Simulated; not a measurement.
Start of a relaxation of (CdSe)2/(MgTe)6 wurtzite (11-20) superlattice on MgTe (MgTe held in this type, which need not be the stable form):

```xyz
32
Lattice="7.9817 0.0000 0.0000 0.0000 7.4996 0.0000 0.0000 0.0000 18.0693" Properties=species:S:1:pos:R:3 pbc="T T T"
Cd     0.0000     0.0000     0.0000
Se     0.0000     2.8199     0.0000
Cd     5.3211     3.7498     0.0000
Se     5.3211     6.5697     0.0000
Cd     3.9908     0.0000     2.1216
Se     3.9908     2.8199     2.1216
Cd     1.3303     3.7498     2.1216
Se     1.3303     6.5697     2.1216
Mg     0.0000     0.0000     4.3346
Te     0.0000     2.8199     4.3346
Mg     5.3211     3.7498     4.3346
Te     5.3211     6.5697     4.3346
Mg     3.9908     0.0000     6.6389
Te     3.9908     2.8199     6.6389
Mg     1.3303     3.7498     6.6389
Te     1.3303     6.5697     6.6389
Mg     0.0000     0.0000     8.9433
Te     0.0000     2.8199     8.9433
Mg     5.3211     3.7498     8.9433
Te     5.3211     6.5697     8.9433
Mg     3.9908     0.0000    11.2476
Te     3.9908     2.8199    11.2476
Mg     1.3303     3.7498    11.2476
Te     1.3303     6.5697    11.2476
Mg     0.0000     0.0000    13.5520
Te     0.0000     2.8199    13.5520
Mg     5.3211     3.7498    13.5520
Te     5.3211     6.5697    13.5520
Mg     3.9908     0.0000    15.8563
Te     3.9908     2.8199    15.8563
Mg     1.3303     3.7498    15.8563
Te     1.3303     6.5697    15.8563
```

All values below come from PBE (plane waves to 420 eV, PAW). No spin–orbit coupling. Its k-point mesh 3×3×2, Fermi–Dirac width 0.01 eV.

Held fixed: cell quantities a, b, angles; free forces relaxed under 0.02 eV/Å.

What does it relax into, and how much energy is released?

The energy falls by 0.368 eV, and the end has space group Pca2_1, which the start had and the run cannot lower.

```xyz
32
Lattice="7.9817 0.0000 0.0000 0.0000 7.4996 0.0000 0.0000 0.0000 17.9666" Properties=species:S:1:pos:R:3 pbc="T T T"
Cd    -0.0607     0.1355     0.0252
Se    -0.0515     2.8835     0.0006
Cd     5.3818     3.8853     0.0252
Se     5.3726     6.6333     0.0006
Cd     3.9301     0.1355     2.0843
Se     3.9394     2.8835     2.1089
Cd     1.3910     3.8853     2.0843
Se     1.3818     6.6333     2.1089
Mg     0.0896    -0.0444     4.2176
Te    -0.0548     2.7949     4.3065
Mg     5.2315     3.7054     4.2176
Te     5.3760     6.5447     4.3065
Mg     4.0119    -0.0330     6.5961
Te     3.9721     2.7910     6.5701
Mg     1.3093     3.7168     6.5961
Te     1.3490     6.5408     6.5701
Mg     0.0121    -0.0349     8.8734
Te    -0.0136     2.7869     8.8992
Mg     5.3090     3.7149     8.8734
Te     5.3348     6.5367     8.8992
Mg     4.0029    -0.0349    11.2027
Te     3.9772     2.7869    11.1770
Mg     1.3182     3.7149    11.2027
Te     1.3439     6.5367    11.1770
Mg     0.0210    -0.0330    13.4801
Te    -0.0187     2.7910    13.5061
Mg     5.3001     3.7168    13.4801
Te     5.3398     6.5408    13.5061
Mg     4.0804    -0.0444    15.8586
Te     3.9360     2.7949    15.7697
Mg     1.2407     3.7054    15.8586
Te     1.3851     6.5447    15.7697
```
